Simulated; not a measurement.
PbS (Fm-3m, No. 225; start mp-21276): equilibrium lattice constant a by level of theory

No measured value is used here.

| level (code) | value (Å) |
|---|---|
| LDA | 5.846 |
| PBE-D3(BJ) | 5.934 |
| PBE-D4 | 5.937 |

Density-functional levels without +SOC have no spin–orbit coupling. LDA, PBE-D3(BJ), PBE-D4: relaxed in an eight-atom cell whose atoms were free to shift off the rocksalt sites; it ended as rocksalt. With PBE-D3(BJ) and PBE-D4, a distance in the relaxed cell lies near a switch of the dispersion term, which can shift the lattice constant. The program's density-functional and Hartree–Fock values are scalar-relativistic unless marked +SOC, with PAW data made under PBE.

A start named mp-… is a Materials Project structure, which can be a computed phase never made.

The program is a code for electronic structure.
